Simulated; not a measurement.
A computed series for Ga2O3: response to strain

Take Ga$_{2}$O$_{3}$ in the corundum structure (space group R-3c, No. 167; a = 5.058 Å, c = 13.623 Å (hexagonal axes)) as the base. Axes: x lies along a and z along c of the hexagonal cell.

Strains are applied to the cell and any free atomic positions relax.

Calculations: PBE (plane waves to 420 eV, PAW, no spin-orbit coupling).

Notes on the quantities. energy relative to the base: free energy F; pressure: mean of the normal stresses, compression positive; band gap: for the base from bands along the standard path, for the strained cells from the 8 × 8 × 8 k-mesh alone, which misses the exact valence band maximum. The step in gap from the base to the strained cells is therefore no measure of the strain's effect.

```tsv
variant	energy relative to the base	gap character	band gap	pressure
base	0 meV/atom	–	2.40 eV	0.01 GPa
tensor shear ε_xz = +2.00 %	+3.6 meV/atom	indirect, k = (0.125, -0.125, 0) in the run's primitive reciprocal basis → Γ	2.41 eV	0.33 GPa
tensor shear ε_xz = +1.20 %	___	indirect, k = (0.125, -0.125, 0) in the run's primitive reciprocal basis → Γ	2.42 eV	___
tensor shear ε_xz = +0.40 %	+0.1 meV/atom	indirect, k = (0.125, 0, -0.125) in the run's primitive reciprocal basis → Γ	2.42 eV	0.02 GPa
tensor shear ε_xz = +1.60 %	+2.3 meV/atom	indirect, k = (0.125, -0.125, 0) in the run's primitive reciprocal basis → Γ	2.41 eV	___
tensor shear ε_xz = +0.80 %	+0.6 meV/atom	indirect, k = (0.125, -0.125, 0) in the run's primitive reciprocal basis → Γ	2.42 eV	0.06 GPa
```

Complete the table.


- tensor shear ε_xz = +1.20 %, energy relative to the base: +1.3 meV/atom
- tensor shear ε_xz = +1.20 %, pressure: 0.12 GPa
- tensor shear ε_xz = +1.60 %, pressure: 0.21 GPa

Whether these cells are dynamically stable was not tested. Labels are those of the standard path for the cell's own space group.

The program is an electronic-structure code.
